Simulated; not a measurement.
System: W-vacancy pair (W on one host Nb site, one Nb site vacant) in bcc Nb (neutral cell). The step: direct exchange of W with the vacancy (W-vacancy distance between ideal sites 2.87 Å throughout); the atom moves 2.97 Å along (0.51, 0.51, 0.53) of the unit cell; the moving atom starts with neighbours 2 Nb at 2.79, Nb at 2.82, 3 Nb at 2.83, Nb at 2.84, 2 Nb at 3.26, Nb at 3.29, 2 Nb at 3.30, Nb at 3.34 Å and ends with 2 Nb at 2.79, Nb at 2.82, 3 Nb at 2.83, Nb at 2.84, 2 Nb at 3.26, Nb at 3.29, 2 Nb at 3.30, Nb at 3.34 Å. DFT values are from the program (plane-wave PAW, 420 eV unless said) in a cell of 36 host sites, spin-restricted, static, with no finite-size correction. Forms of the defect that were not tried may lie lower. The start lies 0.34 eV above the lowest site run (PBE). For the PBE band: the saddle point's order was not checked, and it lies on a symmetry element of the cell, where a band can be held.

| Level | Forward barrier (eV) | Cost of the band or of the saddle's single point |
|---|---|---|
| CHGNet universal potential (has no charge state), its own band | 0.77 | - |
| PBE, a 2×2×3 k-point mesh shifted by half a step, band relaxed | 1.02 | around 70 core-minutes (rough) |
| PBE, a 3×3×4 k-point mesh shifted by half a step, same geometries | 1.18 | around 5 core-minutes (rough) |
| r2SCAN at 500 eV, a 2×2×3 k-point mesh shifted by half a step, same geometries | … | very roughly 5 core-minutes |

Q: What belongs in the gaps?

A: 
- r2SCAN at 500 eV, a 2×2×3 k-point mesh shifted by half a step, same geometries, Forward barrier (eV): 1.07

The program is a first-principles code.
